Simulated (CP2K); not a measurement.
A short convergence ladder for CdTe (R3m, 2 atoms in the cell)

```
CdTe
1.0
    4.59580     0.00000     0.00000
    2.29790     3.98008     0.00000
    2.29790     1.32669     3.75245
Cd Te
1 1
Direct
  0.00444   0.00444   0.00444
  0.25000   0.25000   0.25000
```

Base method: PBE, GPW, DZVP-MOLOPT-SR-GTH basis, GTH-PBE potentials (GTH_POTENTIALS) (CP2K).

Base settings: CUTOFF = 500 Ry; REL_CUTOFF = 60 Ry; SMEAR/METHOD = FERMI_DIRAC; ELECTRONIC_TEMPERATURE = 580.23 K; KPOINTS/SCHEME = MONKHORST-PACK 3 3 3; XC_FUNCTIONAL = PBE; Cd/BASIS_SET = DZVP-MOLOPT-SR-GTH; Cd/POTENTIAL = GTH-PBE-q12; Te/BASIS_SET = DZVP-MOLOPT-SR-GTH; Te/POTENTIAL = GTH-PBE-q6.

**The width of Fermi-Dirac smearing**

The mesh stays at the base's, so the ladder's end is converged at best in this setting alone.

Only quantities that move along the ladder and can be compared are tabulated.

| ELECTRONIC_TEMPERATURE | free energy less the last step's (meV/atom) | pressure (GPa) | largest difference of a force vector from the last step's (eV/Å) |
|---|---|---|---|
| 11604.5 K | -488.61 | 6.37 | 0.032 |
| 5802.26 K | -64.69 | 4.53 | 0.010 |
| 2320.9 K | -3.75 | 3.91 | 0.002 |
| 1160.45 K | -0.25 | 3.77 | 0.000 |
| 232.09 K | 0.00 | 3.75 | 0.000 |

Widest ELECTRONIC_TEMPERATURE that holds the free energy within 2 meV/atom of the last step, with all finer ones: 1160.45 K; the step before is off by 3.8 meV/atom.

Widest ELECTRONIC_TEMPERATURE that holds the forces within 0.005 eV/Å of the last step, with all finer ones: 2320.9 K; the step before is off by 0.010 eV/Å.

Widest ELECTRONIC_TEMPERATURE that holds the pressure within 0.1 GPa of the last step, with all finer ones: 1160.45 K; the step before is off by 0.15 GPa.

On the base run: the starting cell has typed, rounded lattice constants, without a prior relaxation at this level. Its lattice was rescaled by up to half a per cent. One atom was moved a little off its site on purpose. Values carry the incompleteness of an atom-centred basis. In the base run, with a pressure of about 4 GPa the cell is away from its equilibrium volume at this level.
